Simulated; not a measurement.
## Ni2Ge: uniaxial stress, 5 GPa tension along x

The reference is Ni₂Ge (space group P6_3/mmc, No. 194; a = 3.980 Å, c = 5.038 Å; non-magnetic; a cell from a computed database, its experimental status unchecked). Axes: x lies along a and z along c of the hexagonal cell.

Perturbation: uniaxial stress, 5 GPa tension along x, with the cell and atoms free to relax against it.

Level of theory: r2SCAN, PAW, 500 eV (no SOC), earlier PAW set. Γ-centred 14×14×9 mesh, Fermi–Dirac width 0.05 eV.

| quantity | base | changed | shift |
|---|---|---|---|
| volume per atom | 11.52 Å³ | 11.63 Å³ | +0.11 Å³ |
| shortest interatomic distance | 2.298 Å | 2.287 Å | -0.011 Å |
| energy relative to the base (free energy F) | 0 meV/atom | +5.6 meV/atom | +5.6 meV/atom |
| band gap | zero | zero | – |
| strain response (xx, yy, zz) (rough) | – | (+3.24, −1.76, −0.49) % | – |

Without a gap, meshes like the base's 14×14×9 leave anisotropic stresses uncertain by several tenths of a GPa, and small strain energies with them. Stability under load was not tested beyond the relaxation. Starting moments died away, wholly or in part, for the base; another magnetic solution may exist. All final runs are without spin polarisation.
